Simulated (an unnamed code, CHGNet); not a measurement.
For LaSi2 (I4₁/amd, No. 141), the machine-learned potential CHGNet-r²SCAN (trained on r²SCAN data) gives:

- equilibrium lattice constant a = 4.365 Å
- c axis length = 13.677 Å

Task: What does PBE-D4 (unnamed code, PAW) give for the same quantities?

Result: 
- lattice constant a: 4.267 Å (shrinks by 2.2 %)
- lattice parameter c: 13.835 Å (goes up by 1.2 %)

Changes are worked out from the printed values.

Unless a cell is named, each level is at its own relaxed cell (CHGNet-r²SCAN 21.71, PBE-D4 21.00 Å³/atom).

The unnamed code's density-functional and Hartree–Fock values are scalar-relativistic unless marked +SOC, with PAW data made under PBE.
